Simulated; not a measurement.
Rutile FeF2, treated with PBEsol (PAW).

Run with plane-wave cutoff 520 eV, 12×12×16 k mesh (along the axes of the cell as run), Fermi–Dirac smearing 0.05 eV, spin-polarised with parallel moments, scalar-relativistic PAW data made under PBE.

The volume scan:

| V (Å³/atom) | E − E_lowest (meV/atom) | P (GPa) |
|---|---|---|
| 11.258 | 6.63 | 4.73 |
| 11.493 | 1.59 | 2.20 |
| 11.727 | 0.00 | 0.00 |
| 11.962 | 1.46 | -1.97 |
| 12.196 | 5.61 | -3.68 |

Task: Estimate the bulk modulus from the pressures at 11.493 and 11.962 Å³/atom, and compare it with a fit to all energies.

Result: B = −V dP/dV. Between V = 11.493 and 11.962 Å³/atom, dP/dV = (-1.97 − (2.20))/(11.962 − 11.493) = -8.89 GPa per Å³/atom; at the midpoint 11.727 Å³/atom this gives B ≈ 104 GPa. The third-order Birch–Murnaghan fit gives V0 = 11.727 Å³/atom, B0 = 104 GPa, B′ = 5.3, which lies within 1 % of that estimate.

Shape and atoms are relaxed at each volume.

Note: the parallel (ferromagnetic) order was assumed, whereas real FeF2 is antiferromagnetic at low temperature; the relaxation could not lower the start's symmetry, so the cell can be a saddle point above a distorted one; this level, with parallel moments, leaves the solid without a gap, although real FeF2 is an insulator. The relaxed cell (a = 5.00 Å, c = 2.81 Å) is also strongly distorted, with c much shorter and a longer than in the real crystal, so the volume and bulk modulus belong to this collapsed metallic state and not to real FeF2.

Computed values are for the static lattice.

The result took roughly 80 core-minutes.
